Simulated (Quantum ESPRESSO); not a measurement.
## Worked example: self-consistent single point of AlB2 (P1, 3 atoms in the cell) in Quantum ESPRESSO

Computed with PBE, SSSP 1.1.2 efficiency (PBE) pseudopotentials (plane waves; Quantum ESPRESSO).

The input file:

```fortran
&control
    calculation = 'scf'
    outdir = './work'
    pseudo_dir = './'
    verbosity = 'high'
    tprnfor = .true.
    tstress = .true.
/
&system
    ibrav = 0
    nat = 3
    ntyp = 2
    ecutwfc = 40
    ecutrho = 320
    occupations = 'smearing'
    smearing = 'gauss'
    degauss = 0.0073499
/
&electrons
    conv_thr = 1e-8
/
ATOMIC_SPECIES
Al    26.9815  Al.pbe-n-kjpaw_psl.1.0.0.UPF
B     10.8100  b_pbe_v1.4.uspp.F.UPF
ATOMIC_POSITIONS crystal
Al    0.00554900    0.02502500   -0.00280400
B     0.64823800    0.32264800    0.51050300
B     0.34621400    0.65232700    0.49230100
K_POINTS automatic
13 13 10  1 1 1
CELL_PARAMETERS angstrom
   2.99140000     0.00000000     0.00000000
  -1.49570000     2.59062800     0.00000000
   0.00000000     0.00000000     3.26254000
```

Output, abridged:

```
     file Al.pbe-n-kjpaw_psl.1.0.0.UPF: wavefunction(s)  3S 3P renormalized
     G-vector sticks info
     --------------------
     sticks:   dense  smooth     PW     G-vecs:    dense   smooth      PW
     Sum         703     361    121                16481     5821    1215

     bravais-lattice index     =            0
     lattice parameter (alat)  =       5.6529  a.u.
     unit-cell volume          =     170.6208 (a.u.)^3
     number of atoms/cell      =            3
     number of atomic types    =            2
     number of electrons       =         9.00
     number of Kohn-Sham states=            9
     kinetic-energy cutoff     =      40.0000  Ry
     charge density cutoff     =     320.0000  Ry
     scf convergence threshold =      1.0E-08
     mixing beta               =       0.7000
     number of iterations used =            8  plain     mixing
     Exchange-correlation=  SLA  PW   PBX  PBC
                           (   1   4   3   4   0   0   0)

     crystal axes: (cart. coord. in units of alat)
               a(1) = (   1.000000   0.000000   0.000000 )
               a(2) = (  -0.500000   0.866025   0.000000 )
               a(3) = (   0.000000   0.000000   1.090640 )

     reciprocal axes: (cart. coord. in units 2 pi/alat)
               b(1) = (  1.000000  0.577350 -0.000000 )
               b(2) = (  0.000000  1.154701  0.000000 )
               b(3) = (  0.000000 -0.000000  0.916893 )

     ./Al.pbe-n-kjpaw_psl.1.0.0.UPF
     Pseudo is Projector augmented-wave + core cor, Zval =  3.0
     Shape of augmentation charge: PSQ
     Using radial grid of 1135 points,  6 beta functions with:
     Q(r) pseudized with 0 coefficients

     ./b_pbe_v1.4.uspp.F.UPF
     Pseudo is Ultrasoft + core correction, Zval =  3.0
     Using radial grid of  781 points,  4 beta functions with:
     Q(r) pseudized with  8 coefficients,  rinner =    1.100   1.100   1.100

     atomic species   valence    mass     pseudopotential
     Al                3.00    26.98150     Al( 1.00)
     B                 3.00    10.81000     B ( 1.00)

     No symmetry found

   Cartesian axes

     site n.     atom                  positions (alat units)
         1        Al     tau(   1) = (  -0.0069635   0.0216723  -0.0030582  )
         2        B      tau(   2) = (   0.4869140   0.2794213   0.5567749  )
         3        B      tau(   3) = (   0.0200505   0.5649317   0.5369231  )

   Crystallographic axes

     site n.     atom                  positions (cryst. coord.)
         1        Al     tau(   1) = (  0.0055490  0.0250250 -0.0028040  )
         2        B      tau(   2) = (  0.6482380  0.3226480  0.5105030  )
         3        B      tau(   3) = (  0.3462140  0.6523270  0.4923010  )

     number of k points=  2535  Gaussian smearing, width (Ry)=  0.0073
                       cart. coord. in units 2pi/alat
        k(    1) = (   0.0384615   0.0666173   0.0458446), wk =   0.0007890
        k(    2) = (   0.0384615   0.0666173   0.1375339), wk =   0.0007890
        k(    3) = (   0.0384615   0.0666173   0.2292232), wk =   0.0007890
   [... 1246 lines left out ...]
[... 875564 characters left out ...]
k = 0.2692 0.1554-0.2292 (   733 PWs)   bands (ev):

    -1.9203   4.6209   6.1448   8.3044  13.5885  14.8369  17.3733  19.1704
    19.9190

     occupation numbers
     1.0000   1.0000   1.0000   1.0000   0.0000   0.0000   0.0000   0.0000
     0.0000

          k = 0.0000-0.3109 0.2292 (   733 PWs)   bands (ev):

    -1.9262   4.6197   5.9993   8.5802  13.6473  14.6948  17.1235  19.4451
    20.3446

     occupation numbers
     1.0000   1.0000   1.0000   1.0000   0.0000   0.0000   0.0000   0.0000
     0.0000

          k = 0.0000 0.3109 0.2292 (   733 PWs)   bands (ev):

    -1.9264   4.6296   5.9880   8.5828  13.5279  14.7918  17.3572  19.1914
    20.0832

     occupation numbers
     1.0000   1.0000   1.0000   1.0000   0.0000   0.0000   0.0000   0.0000
     0.0000

   [... 340 blocks of this kind left out ...]

     the Fermi energy is    11.9264 ev

!    total energy              =     -52.28930402 Ry
     estimated scf accuracy    <          5.4E-09 Ry
     smearing contrib. (-TS)   =      -0.00013440 Ry
     internal energy E=F+TS    =     -52.28916962 Ry

     The total energy is F=E-TS. E is the sum of the following terms:
     one-electron contribution =       9.26110817 Ry
     hartree contribution      =       1.27686820 Ry
     xc contribution           =      -8.77812600 Ry
     ewald contribution        =     -19.38541016 Ry
     one-center paw contrib.   =     -34.66360982 Ry
      -> PAW hartree energy AE =       1.65378318 Ry
      -> PAW hartree energy PS =      -1.64997516 Ry
      -> PAW xc energy AE      =     -36.68499976 Ry
      -> PAW xc energy PS      =       2.01758193 Ry
      -> total E_H with PAW    =       1.28067621 Ry
      -> total E_XC with PAW   =     -43.44554383 Ry

     convergence has been achieved in   6 iterations

     Forces acting on atoms (cartesian axes, Ry/au):

     atom    1 type  1   force =     0.00270691   -0.01486015    0.00439247
     atom    2 type  2   force =     0.07562891   -0.01015927   -0.01321366
     atom    3 type  2   force =    -0.07833582    0.02501942    0.00882119

     Total force =     0.114391     Total SCF correction =     0.000022

          total   stress  (Ry/bohr**3)                   (kbar)     P=       52.41
   0.00041515  -0.00017490   0.00002398           61.07      -25.73        3.53
  -0.00017490   0.00032286  -0.00002172          -25.73       47.49       -3.20
   0.00002398  -0.00002172   0.00033089            3.53       -3.20       48.68

   JOB DONE.
```

The run converged in 6 iterations.

The starting cell comes from a database of computed structures (which also holds hypothetical and non-ambient phases and stackings), without a prior relaxation at this level. Its atoms were displaced at random from the sites of space group no. 191. The pressure of about 5 GPa is that of the displaced geometry: the displacements add to it, so it doesn't by itself show how far the cell is from its equilibrium volume. Forces in this geometry exceed 1 eV/Å.

Cost on one core of a shared machine: roughly 2 min.
